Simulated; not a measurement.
Base system: a 12-atom supercell of Ba in the bcc (W type) structure (space group Im-3m, No. 229; a = 5.020 Å) at its relaxed geometry.

(Cell as relaxed with PBE.)

Levels (PAW): PBE (420 eV, without spin-orbit coupling); r2SCAN (500 eV, spin-orbit coupling left out).

Each level relaxes its own structure.

One thing is altered: one Li atom is added in an open site, starting 2.65 Å from the nearest host atom, atoms relaxed at fixed cell, starting from a slightly rattled geometry.

| quantity | PBE | r2SCAN |
|---|---|---|
| final site of the added atom | 8 Ba at 3.18–4.49 Å | ___ |
| pressure | 0.4 GPa | ___ |
| largest displacement of a host atom from its site in the perfect cell | 0.75 Å | ___ |

Question: What does r2SCAN give?

Answer: 
- final site of the added atom, r2SCAN: 8 Ba at 3.17–4.58 Å
- pressure, r2SCAN: 0.4 GPa
- largest displacement of a host atom from its site in the perfect cell, r2SCAN: 0.79 Å

They disagree on the final site of the added atom; PBE's largest displacement of a host atom from its site in the perfect cell lies 0.04 Å below r2SCAN's; the two agree on the pressure. Neither level is exact; r2SCAN is the comparison here, not a measurement.

The cell is small, so the values are those of an ordered compound at a high defect concentration; dilute-limit values will differ.
